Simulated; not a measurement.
A self-consistent single point of the (111) slab of KTaO3 (cut from a parent of space group no. 221; 15 atoms in the cell) with the unnamed code.

Level of theory: PBE, PAW files (plane waves; the unnamed code).

The change in words: vacuum of 10 angstrom (first run: 12 Å). Reference geometry:
```
KTaO3
1.0
    5.68803     0.00000     0.00000
    2.84402     4.92598     0.00000
    0.00000     0.00000    17.76610
K Ta O
3 3 9
Cartesian
  4.52553   1.49217   6.00000
  4.52553   4.77615   8.30640
  7.36955   3.13416  10.61290
  7.36955   3.13416   7.15320
  4.52553   1.49217   9.45960
  4.52553   4.77615  11.76610
  5.94754   3.95516   6.00000
  3.10352   3.95516   6.00000
  1.68151   1.49217   6.00000
  3.10352   2.31316   8.30640
  5.94754   2.31316   8.30640
  7.36954   4.77615   8.30640
  5.94754   0.67117  10.61290
  3.10352   0.67117  10.61290
  4.52553   3.13416  10.61290
```

Reference input (self-consistent single point, DFT, PBE, plane waves, PAW files): basis.ecutwfc = 30.9 Ry; kpoints.mp_grid.grid = 5 5 1; hamiltonian.xc = pbe; hamiltonian.pseudopotentials = {kind: paw} (the program's default PAW files); scf.occupations.method = gaussian; scf.occupations.width = 0.0037 Ry. This run's input differs from it in these lines:

Unnamed-code input:
```diff
@@ -5,19 +5,19 @@
     - [2.844016, 4.925979, 0.000000]
-    - [0.000000, 0.000000, 17.766100]
+    - [0.000000, 0.000000, 15.766094]
   atoms:
-    - { symbol: K, position: [0.644164, 0.302918, 0.337722] }
-    - { symbol: K, position: [0.310831, 0.969584, 0.467542] }
-    - { symbol: K, position: [0.977498, 0.636251, 0.597368] }
-    - { symbol: Ta, position: [0.977498, 0.636251, 0.402632] }
-    - { symbol: Ta, position: [0.644164, 0.302918, 0.532452] }
-    - { symbol: Ta, position: [0.310831, 0.969584, 0.662278] }
-    - { symbol: O, position: [0.644164, 0.802918, 0.337722] }
-    - { symbol: O, position: [0.144164, 0.802918, 0.337722] }
-    - { symbol: O, position: [0.144164, 0.302918, 0.337722] }
-    - { symbol: O, position: [0.310831, 0.469584, 0.467542] }
-    - { symbol: O, position: [0.810831, 0.469584, 0.467542] }
-    - { symbol: O, position: [0.810831, 0.969584, 0.467542] }
-    - { symbol: O, position: [0.977498, 0.136251, 0.597368] }
-    - { symbol: O, position: [0.477498, 0.136251, 0.597368] }
-    - { symbol: O, position: [0.477498, 0.636251, 0.597368] }
+    - { symbol: K, position: [0.644164, 0.302918, 0.317136] }
+    - { symbol: K, position: [0.310831, 0.969584, 0.463425] }
+    - { symbol: K, position: [0.977498, 0.636251, 0.609720] }
+    - { symbol: Ta, position: [0.977498, 0.636251, 0.390280] }
+    - { symbol: Ta, position: [0.644164, 0.302918, 0.536569] }
+    - { symbol: Ta, position: [0.310831, 0.969584, 0.682864] }
+    - { symbol: O, position: [0.644164, 0.802918, 0.317136] }
+    - { symbol: O, position: [0.144164, 0.802918, 0.317136] }
+    - { symbol: O, position: [0.144164, 0.302918, 0.317136] }
+    - { symbol: O, position: [0.310831, 0.469584, 0.463425] }
+    - { symbol: O, position: [0.810831, 0.469584, 0.463425] }
+    - { symbol: O, position: [0.810831, 0.969584, 0.463425] }
+    - { symbol: O, position: [0.977498, 0.136251, 0.609720] }
+    - { symbol: O, position: [0.477498, 0.136251, 0.609720] }
+    - { symbol: O, position: [0.477498, 0.636251, 0.609720] }
 basis:
```

The program printed (abridged):

```
SCF iter   1: F=—  HF=-39554.685655 eV  |F-HF|=—  |Δ(HF+E_count)|=         —  Δρ=1.30e-1  dr2=1.53e2  ethr=3.10e-3  ⟨swp⟩=7.8  Hψ=1526  notcnv=0
all-band conjugate gradients solve this SCF's bands
preconditioner: auto → Resta (q_TF=auto, 2.196 Å⁻¹)
SCF iter   2: F=—  HF=-39617.770918 eV  |F-HF|=—  |Δ(HF+E_count)|=    6.31e1  Δρ=2.88e-1  dr2=2.42e3  ethr=3.10e-3  ⟨swp⟩=10.4  Hψ=1540  notcnv=0  defer=39  recentre
   [... lines left out ...]
SCF iter  16: F=—  HF=-39523.950801 eV  |F-HF|=—  |Δ(HF+E_count)|=   8.99e-7  Δρ=3.31e-5  dr2=9.40e-6  ethr=5.23e-8  ⟨swp⟩=1.0  Hψ=342  notcnv=0  defer=33
SCF iter  17: F=—  HF=-39523.950801 eV  |F-HF|=—  |Δ(HF+E_count)|=   4.65e-8  Δρ=6.71e-6  dr2=8.58e-7  ethr=7.84e-9  ⟨swp⟩=1.8  Hψ=362  notcnv=0  defer=33
SCF iter  18: F=—  HF=-39523.950801 eV  |F-HF|=—  |Δ(HF+E_count)|=   9.05e-8  Δρ=3.38e-6  dr2=1.07e-7  ethr=7.15e-10  ⟨swp⟩=2.0  Hψ=561  notcnv=0  defer=33
SCF iter  19: F=-39523.950801 eV  HF=-39523.950801 eV  |F-HF|=4.96e-8  |Δ(HF+E_count)|=   1.74e-8  Δρ=2.00e-6  dr2=5.93e-8  ethr=8.33e-11  ⟨swp⟩=16.8  Hψ=1922  notcnv=0
SCF 1 converged in 19 iterations: F = -39523.950801 eV  dr2 = 5.93e-8
Free energy (F): -39523.950801 eV
Internal energy: -39523.923811 eV  (E = F + TS)
E sigma→0 (E₀):  -39523.937306 eV
Entropy (-TS):   -0.026990 eV (-1.799 meV/atom)
Fermi energy:    1.429054 eV
--- Forces (eV/Å), atoms counted from 1 ---
  atom   1  K      0.00000000    -0.00000000    -1.09570070
  atom   2  K     -0.00000000    -0.00000000    -1.12524329
  atom   3  K     -0.00000000     0.00000000    -0.35464246
  atom   4  Ta     0.00000000     0.00000000    -6.08846307
  atom   5  Ta     0.00000000     0.00000000    -5.59838111
  atom   6  Ta     0.00000000    -0.00000000    -7.81075913
  atom   7  O      1.36901553    -0.79040167     1.22427627
  atom   8  O     -1.36901570    -0.79040139     1.22427627
   [... lines left out ...]
  atom  15  O      0.00000026     2.52492387     3.65285731
--- Stress (GPa, compression-positive) ---
       -0.579236      -0.000000      -0.000000
        0.000000      -0.579236       0.000000
       -0.000000       0.000000      -2.948857
  P = ⅓ Tr σ = -1.3691 GPa (-13.691 kbar)
  The stress holds the Pulay correction. Without it, at fixed plane waves, as pw.x and ABINIT print it: P = -1.5078 GPa
```

The run converged in 19 iterations. Against the reference run the free energy drops by 1.3 meV/atom and the largest force moves little (7.818 to 7.811 eV/Å).

The starting cell comes from a database of computed structures (which also holds hypothetical and non-ambient phases and stackings), without a prior relaxation at this level. The slab is cut from that crystal, and its faces are unrelaxed. Its lattice was rescaled in the plane by a random factor within 2.5 % of one. Spin polarisation is off. The two faces of this cut differ, and no dipole correction was used. Forces in this geometry exceed 1 eV/Å.
